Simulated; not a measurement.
Consider BP in the zinc blende structure (space group F-43m, No. 216; a = 4.5483 Å). Axes: x, y, z lie along the cube axes.

The values are results of Kohn–Sham DFT with the PBE functional, run with PAW and 420 eV plane waves, without spin-orbit coupling, earlier PAW set, not measurements.

Base values:

- Smallest direct gap = 3.39 eV

Modification: the cell is stretched by 5.50 % along x with no lateral relaxation, atoms relaxed at fixed cell.

Question: Estimate the effect on the energy relative to the base.

Answer: The energy goes up by 36 meV/atom.

Question: What does the calculation give for the stress after the change?

Answer: The stress (xx, yy, zz, yz, xz, xy; compression positive) amounts to (-17.52, -3.00, -3.00, 0.00, 0.00, 0.00) GPa.

Question: How does this affect the smallest direct gap?

Answer: The smallest direct gap shrinks by 0.338 eV to 3.06 eV.

The cells carry an imposed strain or load. Gaps are Kohn–Sham eigenvalue differences; semilocal functionals usually give less than the measured gap. Whether these cells are dynamically stable was not tested.
